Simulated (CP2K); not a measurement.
A self-consistent single point of Al2ZnTe4 (I-4, 7 atoms in the cell) with CP2K

Computed with LDA (Pade form), GPW, DZVP-MOLOPT-SR-GTH basis, GTH-PADE potentials (GTH_POTENTIALS) (CP2K).

Input as run:

```
&GLOBAL
  PROJECT al2znte4
  RUN_TYPE ENERGY_FORCE
  PRINT_LEVEL MEDIUM
&END GLOBAL
&FORCE_EVAL
  METHOD Quickstep
  STRESS_TENSOR ANALYTICAL
  &DFT
    BASIS_SET_FILE_NAME BASIS_MOLOPT
    POTENTIAL_FILE_NAME GTH_POTENTIALS
    &QS
      METHOD GPW
      EPS_DEFAULT 1E-10
    &END QS
    &MGRID
      CUTOFF 600
      REL_CUTOFF 50
      NGRIDS 5
    &END MGRID
    &SCF
      SCF_GUESS ATOMIC
      EPS_SCF 1E-6
      MAX_SCF 100
      ADDED_MOS 8
      &DIAGONALIZATION
        ALGORITHM STANDARD
      &END DIAGONALIZATION
      &MIXING
        METHOD BROYDEN_MIXING
        ALPHA 0.3
        NBUFFER 8
        BETA 1.5
      &END MIXING
    &END SCF
    &KPOINTS
      SCHEME MONKHORST-PACK 4 4 4
    &END KPOINTS
    &XC
      &XC_FUNCTIONAL PADE
      &END XC_FUNCTIONAL
    &END XC
    &PRINT
      &MO
        EIGENVALUES T
        OCCUPATION_NUMBERS T
        NDIGITS 8
        FILENAME mo
        &EACH
          QS_SCF 0
        &END EACH
        ADD_LAST NUMERIC
      &END MO
      &MULLIKEN ON
      &END MULLIKEN
    &END PRINT
  &END DFT
  &SUBSYS
    &CELL
      A 7.20172500 0.00000000 0.00000000
      B 2.31473300 6.81959300 0.00000000
      C -4.75822900 -3.40979700 4.19492400
      PERIODIC XYZ
    &END CELL
    &COORD
      SCALED
      Al       0.25000000     0.75000000     0.50000000
      Al       0.50000000     0.50000000     0.00000000
      Zn       0.00000000     0.00000000     0.00000000
      Te       0.62731000     0.13188000     0.02299000
      Te       0.86812000     0.89111000     0.49543000
      Te       0.10889000     0.60432000     0.97701000
      Te       0.39568000     0.37269000     0.50457000
    &END COORD
    &KIND Al
      BASIS_SET DZVP-MOLOPT-SR-GTH-q3
      POTENTIAL GTH-PADE-q3
    &END KIND
    &KIND Zn
      BASIS_SET DZVP-MOLOPT-SR-GTH-q12
      POTENTIAL GTH-PADE-q12
    &END KIND
    &KIND Te
      BASIS_SET DZVP-MOLOPT-SR-GTH-q6
      POTENTIAL GTH-PADE-q6
    &END KIND
  &END SUBSYS
  &PRINT
    &FORCES ON
    &END FORCES
    &STRESS_TENSOR ON
    &END STRESS_TENSOR
  &END PRINT
&END FORCE_EVAL
```

The program printed (abridged):

```
 GLOBAL| Method name                                                        CP2K
 GLOBAL| Project name                                                   al2znte4
 GLOBAL| Run type                                                   ENERGY_FORCE

 CELL| Volume [angstrom^3]:                                           206.024604
 CELL| Vector a [angstrom]:       7.202     0.000     0.000   |a| =     7.201725
 CELL| Vector b [angstrom]:       2.315     6.820     0.000   |b| =     7.201725
 CELL| Vector c [angstrom]:      -4.758    -3.410     4.195   |c| =     7.201725
 CELL| Angle (b,c), alpha [degree]:                                   131.353805
 CELL| Angle (a,c), beta  [degree]:                                   131.353802
 CELL| Angle (a,b), gamma [degree]:                                    71.251559
 CELL| Numerically orthorhombic:                                              NO
 CELL| Periodicity                                                           XYZ

 DFT| Spin restricted Kohn-Sham (RKS) calculation                            RKS
 DFT| Multiplicity                                                             1
 DFT| Number of spin states                                                    1
 DFT| Charge                                                                   0
 DFT| XC density smoothing                                                  NONE
 DFT| XC derivatives                                                          PW

 QS| Method:                                                                 GPW
 QS| Density plane wave grid type                        NON-SPHERICAL FULLSPACE
 QS| Number of grid levels:                                                    5
 QS| Density cutoff [a.u.]:                                                300.0
 QS| Multi grid cutoff [a.u.]: 1) grid level                               300.0
   [... lines left out ...]
 BRILLOUIN| Wavefunction type                                            COMPLEX
 BRILLOUIN| List of Kpoints [2 Pi/Bohr]                                       32
 BRILLOUIN| Number           Weight            X              Y              Z
 BRILLOUIN|     1           0.03125       -0.37500       -0.37500       -0.37500
 BRILLOUIN|     2           0.03125       -0.37500       -0.37500       -0.12500
 BRILLOUIN|     3           0.03125       -0.37500       -0.37500        0.12500
   [... 29 lines left out ...]
 *******************************************************************************

 Extrapolation method: initial_guess

 Re-scaling the density matrix to get the right number of electrons
                  # Electrons              Trace(P)               Scaling factor
                           42                42.000                        1.000

 Number of electrons:                                                         42
 Number of occupied orbitals:                                                 21
 Number of molecular orbitals:                                                29

 Number of orbital functions:                                                103
 Number of independent orbital functions:                                    103
 SCF WAVEFUNCTION OPTIMIZATION

  Step     Update method      Time    Convergence         Total energy    Change
     1 NoMix/Diag. 0.30E+00      -     1.53804315       -97.9702662724 -9.80E+01
     2 Broy./Diag. 0.30E+00      -     0.03171792       -98.2113527702 -2.41E-01
     3 Broy./Diag. 0.30E+00      -     0.06624744       -97.8279563377  3.83E-01
     4 Broy./Diag. 0.30E+00      -     0.05554168       -97.5668178064  2.61E-01
     5 Broy./Diag. 0.30E+00      -     0.00714969       -97.6444834598 -7.77E-02
     6 Broy./Diag. 0.30E+00      -     0.00333010       -97.7116632831 -6.72E-02
     7 Broy./Diag. 0.30E+00      -     0.00266648       -97.7212474222 -9.58E-03
   [... 6 lines left out ...]
    14 Broy./Diag. 0.30E+00      -     0.00003072       -97.7024043957  1.42E-04
    15 Broy./Diag. 0.30E+00      -     0.00000137       -97.7023792005  2.52E-05
    16 Broy./Diag. 0.30E+00      -     0.00000344       -97.7023442083  3.50E-05
    17 Broy./Diag. 0.30E+00      -     0.00000110       -97.7023388199  5.39E-06
    18 Broy./Diag. 0.30E+00      -     0.00000097       -97.7023429996 -4.18E-06
  *** SCF run converged in    18 steps ***

  Electronic density on regular grids:        -41.9999999766        0.0000000234
  Core density on regular grids:               41.9999999906       -0.0000000094
  Total charge density on r-space grids:        0.0000000140
  Total charge density g-space grids:           0.0000000140

  Overlap energy of the core charge distribution:               0.00000000723629
  Self energy of the core charge distribution:               -161.58043367181011
  Core Hamiltonian energy:                                     41.78031846080484
  Hartree energy:                                              39.68565740068833
  Exchange-correlation energy:                                -17.58788519649234

  Total energy:                                               -97.70234299957301

                     Mulliken Population Analysis

 #  Atom  Element  Kind  Atomic population                           Net charge
       1     Al       1          3.001330                             -0.001330
       2     Al       1          2.977016                              0.022984
       3     Zn       2         12.347990                             -0.347990
       4     Te       3          5.918415                              0.081585
       5     Te       3          5.918416                              0.081584
       6     Te       3          5.918417                              0.081583
       7     Te       3          5.918416                              0.081584
 # Total charge                             42.000000                 -0.000000

 ENERGY| Total FORCE_EVAL ( QS ) energy [hartree]            -97.702352715805276

 FORCES| Atomic forces [hartree/bohr]
 FORCES|   Atom     x               y               z               |f|
 FORCES|      1  5.79092323E-08 -2.10515260E-08 -1.03575327E-08   6.24813925E-08
 FORCES|      2  3.68053039E-09 -1.56197572E-08 -4.95208078E-08   5.20560613E-08
 FORCES|      3 -1.89410133E-09  3.29411598E-08  1.87575828E-08   3.79546379E-08
 FORCES|      4 -1.01126231E-03 -3.11480058E-03  4.82168445E-03   5.82865980E-03
 FORCES|      5 -6.65714202E-04  5.45493986E-03  1.94283087E-03   5.82873366E-03
 FORCES|      6 -3.27457701E-03  4.35250931E-05 -4.82171442E-03   5.82869445E-03
 FORCES|      7  4.95149982E-03 -2.38366848E-03 -1.94275978E-03   5.82868265E-03
 FORCES| Sum     5.99168827E-09 -7.84100220E-09  3.53038692E-12
 FORCES| Total atomic force                                       9.86821444E-09

 STRESS| Analytical stress tensor [bar]
 STRESS|                        x                   y                   z
 STRESS|      x        6.35680422146E+03  -3.21940275045E+02   2.36201237327E-02
 STRESS|      y       -3.21940275045E+02   6.57544191951E+03   1.75091337108E-02
 STRESS|      z        2.36201237327E-02   1.75091337108E-02   6.80600756242E+03
 STRESS| 1/3 Trace                                             6.57941790113E+03
```

The run converged in 18 iterations.

The starting cell comes from a database of computed structures (which also holds hypothetical and non-ambient phases and stackings), without a prior relaxation at this level. Its lattice was rescaled by a random factor within 2.5 % of one. Values carry the incompleteness of an atom-centred basis.

Cost on one core of a shared machine: roughly 80 s.
